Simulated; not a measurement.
Band offset of AlN/GaN (001) on AlN by the potential line-up, from a (001) superlattice of 11 double layers of AlN and 7 of GaN (both in the zinc blende type), in-plane lattice that of AlN; the cell holds Al11N18Ga7 (AlN and GaN held in this type, which need not be the stable form). Offsets are the edge of GaN less that of AlN.

Levels used, each named beside its values: PBE (plane waves to 420 eV, PAW); r2SCAN (plane waves to 500 eV, PAW); HSE06 (plane waves to 420 eV, PAW). Geometries and values that name no level are of the first. Scalar-relativistic, without spin–orbit coupling; PBE gaps are too small against experiment. Its k-point mesh 8×8×1, Fermi–Dirac width 0.01 eV. HSE06 ran on meshes of its own (6×6×5, 6×6×4); its edges and gaps are taken over the mesh and over extra points off it, mostly where PBE has its edges.

| quantity (eV) | AlN | GaN |
|---|---|---|
| valence edge over the bulk's mean potential (HSE06) | 2.501 | 3.713 |
| conduction edge over the same (HSE06) | 7.031 | 6.587 |

In the superlattice the mean electrostatic potential energy in GaN lies -0.232 eV against that in AlN (PBE).

Work out the offsets and the type of alignment.

Valence: 3.713 − (2.501) + (-0.232) = +0.98 eV. Conduction: 6.587 − (7.031) + (-0.232) = -0.68 eV. The junction is type I (straddling).
